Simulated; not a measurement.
Take MoS$_{2}$ in the 2H-MoS2 type structure (space group P6_3/mmc, No. 194; a = 3.109 Å, c = 11.709 Å; layered, stacked along the Cartesian z axis) as the base.

The change: cell and atoms relaxed at a pressure of 3 GPa.

Levels (PAW): PBEsol-D3(BJ) (420 eV, without spin-orbit coupling); r2SCAN (500 eV, scalar-relativistic without spin-orbit coupling).

The geometry is relaxed with PBEsol-D3(BJ).

| Quantity | Result |
|---|---|
| PBEsol-D3(BJ) band gap | 0.35 eV |
| PBEsol-D3(BJ) gap character | indirect, Γ → K–Γ (44 % along) |
| PBEsol-D3(BJ) smallest direct gap | 1.81 eV |

Q: How does going to r2SCAN change the band gap, gap character and smallest direct gap?

A: The band gap rises by 0.151 eV, from 0.35 eV to 0.51 eV; the gap character remains indirect, Γ → K–Γ (44 % along); the smallest direct gap rises by 0.17 eV (1.81 eV → 1.98 eV).

Single points use the geometry relaxed with PBEsol-D3(BJ). Their cutoffs differ, which shifts pressures a little. Load acts through the strain it causes; cell and atoms are relaxed under it. No phonon test of stability was made.
